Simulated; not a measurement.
Consider SiO₂ (space group P3_121, No. 152; a = 5.0221 Å, c = 5.5103 Å). Axes: x lies along a and z along c of the hexagonal cell.

(Cell as relaxed with PBE.)

Levels (PAW): PBE (420 eV, no spin-orbit coupling); PBEsol (420 eV, no spin-orbit coupling).

Each level relaxes its own structure.

```json
[
 {"base": "volume per atom", "PBE": "13.37 Å³", "PBEsol": "12.83 Å³"},
 {"base": "lattice parameter a", "PBE": "5.022 Å", "PBEsol": "4.949 Å"},
 {"base": "band gap", "PBE": "5.68 eV", "PBEsol": "5.72 eV"}
]
```

The change: biaxial strain +1.29 %, plane normal [001], relaxed out of plane (Cartesian); in-plane vectors clamped, the third vector and the atoms free.

| quantity | PBE | PBEsol |
|---|---|---|
| smallest direct gap | 5.95 eV | … |
| band gap | 5.61 eV | … |
| ratio −ε⊥/ε∥ | 0.18 | … |

Problem. Predict the PBEsol column.

Solution. 
- smallest direct gap, PBEsol: 6.00 eV
- band gap, PBEsol: 5.66 eV
- ratio −ε⊥/ε∥, PBEsol: 0.17

PBE's smallest direct gap lies 0.056 eV below PBEsol's; PBE's band gap lies 0.05 eV below PBEsol's. Both gaps are indirect, with the conduction band's lowest point at Γ; the top valence band is so flat that its highest point (M in PBE, K in PBEsol) is nearly a tie. Neither level is exact; PBEsol is the comparison here, not a measurement.

Whether these cells are dynamically stable was not tested.
